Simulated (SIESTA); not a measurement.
**Short convergence ladders for Na (Im-3m, 1 atom in the cell)**

```
CELL_PARAMETERS angstrom
     -2.14065     2.14065     2.14065
      2.14065    -2.14065     2.14065
      2.14065     2.14065    -2.14065
ATOMIC_POSITIONS crystal
  Na 0.00000 0.00000 0.00000
```

Base method: GGA PBE, numerical atomic orbitals DZP, PseudoDojo PBE standard norm-conserving potentials (rewritten from UPF to PSML) run with SIESTA 5.4.2.

Base settings: XC.functional = GGA; XC.authors = PBE; potentials = PseudoDojo PBE standard; PAO.BasisSize = DZP; PAO.EnergyShift = 0.005 Ry; MeshCutoff = 300 Ry; kgrid.MonkhorstPack = 11 11 11; OccupationFunction = FD; ElectronicTemperature = 100 meV; MaxSCFIterations = 150.

**The cutoff for other potential files**

Level: DFT, GGA PBE, numerical atomic orbitals DZP, PseudoDojo PBE stringent norm-conserving potentials (rewritten from UPF to PSML).

In this ladder: pseudopotentials = PseudoDojo PBE stringent.

The second cell is the first with its lattice scaled by 0.98.

The k-point mesh stays at the base's, so the ladder's end is converged at best in this setting alone.

Only quantities that move along the ladder and can be compared are tabulated.

```csv
MeshCutoff,free energy less the last step's (meV/atom),energy of the compressed cell less the first (meV/atom),pressure (GPa)
165 Ry (174 Ry used),-66.69,8.71,0.37
255 Ry (271 Ry used),-16.09,2.55,-0.06
300 Ry (309 Ry used),-10.96,1.93,-0.10
360 Ry (391 Ry used),-5.35,1.35,-0.14
450 Ry (483 Ry used),-2.47,1.08,-0.16
600 Ry (695 Ry used),0.00,0.81,-0.18
```

Coarsest MeshCutoff that holds the pressure within 0.1 GPa of the last step, with all finer ones: 300 Ry (309 Ry used); the step before is off by 0.12 GPa.

State of the energy of the compressed cell less the first at the end of the ladder: still drifting one way, by 0.54 meV/atom over the last two steps, so the last step is no safe reference.

Coarsest MeshCutoff that holds the free energy within 2 meV/atom: not settled: the last two steps still differ by 2.5 meV/atom, over half the tolerance, so the ladder does not show it.

**The setting basis size**

Level: DFT, GGA PBE, numerical atomic orbitals from SZ to TZDP, PseudoDojo PBE standard norm-conserving potentials (rewritten from UPF to PSML).

Moved along: PAO.BasisSize.

The second cell is the first with its lattice scaled by 0.98.

The mesh stays at the base's, so the ladder's end is converged at best in this setting alone.

The sets are ordered by size and need not be nested.

Only quantities that move along the ladder and can be compared are tabulated.

| basis (functions) | energy of the compressed cell less the first (meV/atom) | pressure (GPa) |
|---|---|---|
| SZ (5) | -0.64 | -0.26 |
| DZ (6) | -1.21 | -0.36 |
| SZP (8) | 2.06 | -0.09 |
| DZP (9) | 1.93 | -0.10 |
| TZP (10) | 0.18 | -0.22 |
| TZDP (13) | -1.34 | -0.33 |

Coarsest basis (functions) that holds the energy of the compressed cell less the first within 2 meV/atom: not settled: the last two steps still differ by 1.5 meV/atom, over half the tolerance, so the ladder does not show it.

Coarsest basis (functions) that holds the pressure within 0.2 GPa: not settled: the last two steps still differ by 0.12 GPa, over half the tolerance, so the ladder does not show it.

Two neighbours can agree and both be off: SZP (8) and DZP (9) differ by 0.14 meV/atom in the energy of the compressed cell less the first, yet lie about 3.3 meV/atom from the last step.

On the base run: the starting cell has typed, rounded lattice constants, without a prior relaxation at this level. Its lattice was rescaled by up to half a per cent. Values carry the incompleteness of an atom-centred basis.

Left out of this page: 2 runs of the series outside the window shown, repeating another row's setting, or not comparable.
